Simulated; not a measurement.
```xyz
2
Lattice="0.0000 2.7362 2.6815 2.7362 0.0000 2.6815 2.7362 2.7362 0.0000" Properties=species:S:1:pos:R:3 pbc="T T T"
Mg     0.0000     0.0000     0.0000
Se     2.7362     2.7362     2.6815
```

No spin polarisation.

Method: plane-wave PAW DFT at the r2SCAN level (unnamed code 500 eV), spin-orbit coupling left out. k-mesh 10×10×10 (Γ-centred); smearing 0.05 eV (Fermi–Dirac).

### Question
Predict the stress (xx, yy, zz, yz, xz, xy; compression positive).

### Answer
(0.76, 0.76, 2.80, 0.00, 0.00, 0.00) GPa.

### Question
What is the computed band gap?

### Answer
2.42 eV.

### Question
What gap character does the calculation give?

### Answer
Indirect, Γ → M.

### Question
Predict the space group.

### Answer
I4/mmm (No. 139).

The cells carry an imposed strain or load. Whether these cells are dynamically stable was not tested. The cell was made from MgSe in the rock salt structure (space group Fm-3m, No. 225) by this change: uniaxial strain ε_zz = −2.00 %.
